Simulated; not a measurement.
Input and output of a zone-centre phonon calculation for LiH (Fm-3m, 2 atoms in the cell).

Level of theory: PBE (plane waves, PAW).

```
CELL_PARAMETERS angstrom
      0.00000     2.05020     2.05020
      2.05020     0.00000     2.05020
      2.05020     2.05020     0.00000
ATOMIC_POSITIONS crystal
  Li 0.00000 0.00000 0.00000
  H  0.50000 0.50000 0.50000
```

Reference input (self-consistent single point, DFT, PBE, plane waves, default PAW files): basis.ecutwfc = 420 eV; kpoints.mp_grid.grid = 10 10 10; hamiltonian.xc = pbe; hamiltonian.pseudopotentials = {kind: paw} (the program's default PAW files); scf.occupations.method = fermi_dirac; scf.occupations.width = 0.05 eV. This run's input differs from it in these lines:

Input:
```diff
@@ -10,3 +10,3 @@
 basis:
-  ecutwfc: 420.0
+  ecutwfc: 355.0
 kpoints:
@@ -17,7 +17,7 @@
 scf:
-  occupations: { method: fermi_dirac, width: 0.05 }
-output:
-  forces: true
-  eigenvalues: true
-  stress: true
+  occupations: { method: fixed }
+phonons:
+  method: dfpt
+  dielectric: true
+  rigid_motions: translations
```

Log, with long lists cut:

```
SCF iter   1: F=—  HF=-221.377476 eV  |F-HF|=—  |Δ(HF+E_count)|=         —  Δρ=1.53e-3  dr2=9.95e-5  ethr=1.77e-3  ⟨swp⟩=3.4  Hψ=4136  notcnv=0  defer=182
all-band conjugate gradients solve this SCF's bands
preconditioner: auto → none
SCF iter   2: F=—  HF=-221.377589 eV  |F-HF|=—  |Δ(HF+E_count)|=   1.13e-4  Δρ=7.86e-4  dr2=2.85e-5  ethr=2.49e-6  ⟨swp⟩=2.1  Hψ=1666  notcnv=0  defer=192
SCF iter   3: F=—  HF=-221.377643 eV  |F-HF|=—  |Δ(HF+E_count)|=   5.41e-5  Δρ=2.10e-4  dr2=6.41e-6  ethr=7.12e-7  ⟨swp⟩=2.0  Hψ=930  notcnv=0  defer=192
   [... lines left out ...]
SCF iter   5: F=—  HF=-221.377641 eV  |F-HF|=—  |Δ(HF+E_count)|=   1.04e-6  Δρ=9.15e-6  dr2=8.52e-9  ethr=8.23e-8  ⟨swp⟩=1.7  Hψ=686  notcnv=0
SCF iter   6: F=—  HF=-221.377641 eV  |F-HF|=—  |Δ(HF+E_count)|=   3.29e-7  Δρ=5.73e-6  dr2=5.28e-9  ethr=2.13e-10  ⟨swp⟩=2.0  Hψ=714  notcnv=0
SCF iter   7: F=—  HF=-221.377641 eV  |F-HF|=—  |Δ(HF+E_count)|=   1.44e-9  Δρ=2.73e-6  dr2=1.19e-9  ethr=1.32e-10  ⟨swp⟩=1.0  Hψ=612  notcnv=0
SCF iter   8: F=-221.377641 eV  HF=-221.377641 eV  |F-HF|=2.51e-11  |Δ(HF+E_count)|=  4.12e-10  Δρ=5.57e-7  dr2=5.00e-11  ethr=2.50e-12  ⟨swp⟩=3.8  Hψ=2028  notcnv=0
SCF 1 converged in 8 iterations: F = -221.377641 eV  dr2 = 5.00e-11
DFPT response loops at Γ: preconditioner auto → none (the input reference at scf.mixing.eps_inf says where Resta's filter doesn't serve); β = 0.50 …
── the response to a field inside a basis, on 10×10×10 k-points: an SCF that follows is theirs, and a resumed run solves both again ──
Crystal: 2 atoms, lattice volume = 17.235 Å³
Bands: 3, of which v1, the nominal top of the filled ones, is band 2 counted from 1 (1 counted from 0)
k-points: 110 of 1000 (irreducible under 12 space group operations)
Initial density: handed on by an earlier stage of this run
Initial wavefunctions: pseudopotential atomic-orbital guess (no wavefunctions were taken with the density)
Eigensolver: Dense (110 Hₖ)
   [... lines left out ...]
Free energy (F): -221.377641 eV
Fermi energy:    0.387541 eV
   [... lines left out ...]
       1034.26      1            27.6658
  optical modes at Γ + LO–TO along q̂ = [0.0000, 1.0000, 0.0000]:
      ω (cm⁻¹)  modes    IR ((D/Å)²/amu)
        516.58      2            55.3316
       1034.26      1            27.6658
  optical modes at Γ + LO–TO along q̂ = [0.0000, 0.0000, 1.0000]:
      ω (cm⁻¹)  modes    IR ((D/Å)²/amu)
        516.58      2            55.3316
       1034.26      1            27.6658
```

The ground state's SCF converged in 8 iterations. 

Summary of the result:
| Property | Result |
|---|---|
| Free energy E − TS (on the zero of these files) | -221.3776 eV |
| Top of the valence band (on the code's own zero) | 0.39 eV |
| Gap on the k-point mesh | 3.03 eV |
| Zone-centre frequencies (cm⁻¹; negative means imaginary) | 0, 0, 0, 517, 517, 517 |
| ε∞ at this k-point mesh, which may be far from converged in small-gap cells (xx, yy, zz) | 4.26, 4.26, 4.26 |
| Born charges at this mesh (mean of the diagonal, e) | Li 1.03, H -1.03 |

The starting cell has typed, rounded lattice constants, without a prior relaxation at this level. Its lattice was rescaled by up to half a per cent. The cutoff lies below the one recommended for these files. The frequencies listed for the zone centre hold no LO-TO term.
